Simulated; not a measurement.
Consider Pd in the fcc (Cu type) structure (space group Fm-3m, No. 225; a = 3.9453 Å; relaxed with 0.1 eV smearing). Axes: x, y, z lie along the cube axes.

One thing is altered: uniaxial strain ε_zz = +0.82 %, all other strain components held at zero, atoms relaxed at fixed cell.

Levels (PAW, earlier PAW set): PBE (420 eV, no spin-orbit coupling); r2SCAN (500 eV, no SOC).

The geometry is relaxed with PBE.

```
Property        Result
------------  --------
PBE pressure  -1.3 GPa
```

Question: How does going to r2SCAN change the pressure?

Answer: The pressure shrinks by 4.1 GPa (-1.3 GPa → -5.4 GPa).

Single points use the geometry relaxed with PBE. Their cutoffs differ, which shifts pressures a little. Whether these cells are dynamically stable was not tested. The final runs are not spin-polarised. Pd has a high density of states at the Fermi level and may be magnetic at this level.
